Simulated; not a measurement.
Start from P in the black-P type structure (space group Cmce, No. 64; a = 3.3022 Å, b = 10.6908 Å, c = 4.4667 Å; layered, stacked along the Cartesian y axis).

The other end (x = 1) is Bi (space group Cmce, No. 64; a model cell, its experimental status unchecked; layered, stacked along the Cartesian y axis): 35.31 Å³/atom, gap zero; this end may not be an ambient phase.

Computed with r2SCAN+rVV10 (PAW; 500 eV plane waves; without spin-orbit coupling).

Bi replaces a fraction x of P; each row is one arrangement (x, atoms in the cell, starting space group or random), fully relaxed.

One change was made to it. Results:

```tsv
quantity	base	after
mixing energy (to 0.01 eV only: unlike meshes or grids) (against an end that may be hypothetical)	–	+0.07 eV/atom
volume per atom	19.71 Å³	31.15 Å³
```

Task: What was done to the base?
(A) x(Bi) = 0.75, 8 atoms, P2_1
(B) x(Bi) = 0.5, 8 atoms, Pm
(C) x(Bi) = 0.375, 8 atoms, Pm

Result: A, x(Bi) = 0.75, 8 atoms, P2_1. For comparison, the mixing energy in the other runs: x(Bi) = 0.375, 8 atoms, Pm gives +0.13 eV/atom; x(Bi) = 0.5, 8 atoms, Pm gives +0.15 eV/atom.

These are small ordered cells, not random alloys; other orderings at the same x differ. Spin-orbit coupling, missing from the scalar runs, can matter with Bi. Whether these cells are dynamically stable was not tested. The final runs are not spin-polarised. Bi changed shape or symmetry markedly on relaxing and may have left the parent's structure type. Under x(Bi) = 0.75, 8 atoms, P2_1 and x(Bi) = 0.5, 8 atoms, Pm the cell changed shape so far that it is another structure. Gaps under 0.05 eV, about the width of the smearing, are given as zero. This is not the structure that Bi has at room temperature and ambient pressure. A zero or small gap of Bi3P, P and Bi3P5 can be the functional's error rather than a property of the material.
